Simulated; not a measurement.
Consider the reaction energy. Reaction: 3 Si (diamond) + 5 Y (hcp) → Y5Si3 (P6₃/mcm). A negative value means that the right-hand side lies lower.

Y5Si3 (P6₃/mcm), 16 atoms in the cell, a perfect crystal on its own relaxed lattice vectors; this is a cell from a database of computed structures that this text hasn't matched to a measured one, k-point mesh 4×4×5 on the run's own vectors.

Si (diamond, Fd-3m), 2 atoms in the cell, k-point mesh 10×10×10 on the run's own vectors. Conventional cell: a = b = c = 5.4700 Å, α = β = γ = 90.00°.

Y (hcp, P6₃/mmc), 2 atoms in the cell, k-point mesh 24×24×10 on the run's own vectors. Conventional cell: a = b = 3.652 Å, c = 5.700 Å, α = β = 90.00°, γ = 120.00°.

Computed with an electronic-structure code (plane waves, PAW), the program's default PAW set, cutoff 420 eV. The structures are at rest with PBE. Neutral cells; Fermi-Dirac smearing of at most 0.10 eV in the solids, energies taken to zero width. A dispersion term (D3(BJ), or D4 for r2SCAN) was computed beside these levels and is taken off wherever the name lacks it. No zero-point or thermal terms. The structures are the rest points that the relaxations reached, not proven lowest.

Predict the value from PBE.

-5.85 eV, for 3 Si (diamond) + 5 Y (hcp) → Y5Si3 (P6₃/mcm).

The program is an electronic-structure code.
